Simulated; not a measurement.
Rock-salt LaN

Level of theory: PBE-D3(BJ) (PAW).

Settings: plane-wave cutoff 500 eV, 14×14×14 k mesh, Fermi–Dirac smearing 0.05 eV, scalar-relativistic PAW data made under PBE.

Cell (relaxed at this level):

```cif
data_LaN
_chemical_formula_sum 'La1 N1'
_space_group_name_H-M_alt 'P 1'
_space_group_IT_number 1
_cell_length_a 3.72543
_cell_length_b 3.72543
_cell_length_c 3.72543
_cell_angle_alpha 60.000
_cell_angle_beta 60.000
_cell_angle_gamma 60.000
loop_
_space_group_symop_operation_xyz
  'x, y, z'
loop_
_atom_site_label
_atom_site_type_symbol
_atom_site_fract_x
_atom_site_fract_y
_atom_site_fract_z
_atom_site_occupancy
La1 La 0.00000 0.00000 0.00000 1
N1 N 0.50000 0.50000 0.50000 1
```

```yaml
band_gap: none
```

Spin–orbit coupling is not included.

Static lattice: no zero-point or thermal effects.
